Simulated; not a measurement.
Band offsets of BeS less BAs at a (110) junction, both in the zinc blende type on the lattice of BAs, plain interfaces, from a 7/7 superlattice relaxed at PBE. Every level ran on that geometry; hybrids on coarser meshes.

Levels used, each named beside its values: PBE (plane waves to 420 eV, PAW); r2SCAN (plane waves to 500 eV, PAW); HSE06 (plane waves to 420 eV, PAW). Geometries and values that name no level are of the first. Spin–orbit coupling is left out; PBE gaps are too small against experiment. Its k-point mesh 7×5×1, Fermi–Dirac width 0.01 eV. HSE06 ran on meshes of its own (6×4×6, 5×4×1); its edges and gaps are taken over the mesh and over extra points off it, mostly where PBE has its edges.

```json
[
 {"level": "PBE", "valence offset (eV)": "-2.14", "conduction offset (eV)": "-0.37", "alignment": "type II"},
 {"level": "r2SCAN", "valence offset (eV)": "-2.33", "conduction offset (eV)": "-0.30", "alignment": "type II"},
 {"level": "HSE06 edges, PBE line-up", "valence offset (eV)": "?", "conduction offset (eV)": "?", "alignment": "?"},
 {"level": "HSE06", "valence offset (eV)": "?", "conduction offset (eV)": "?", "alignment": "–"}
]
```

Question: What belongs in the gaps?

Answer: 
- HSE06 edges, PBE line-up, valence offset (eV): -2.41
- HSE06 edges, PBE line-up, conduction offset (eV): -0.33
- HSE06 edges, PBE line-up, alignment: type II
- HSE06, valence offset (eV): -2.42
- HSE06, conduction offset (eV): -0.34

Against the last row, PBE's valence offset differs by +0.28 eV and its conduction offset by -0.03 eV (PBE less that row).
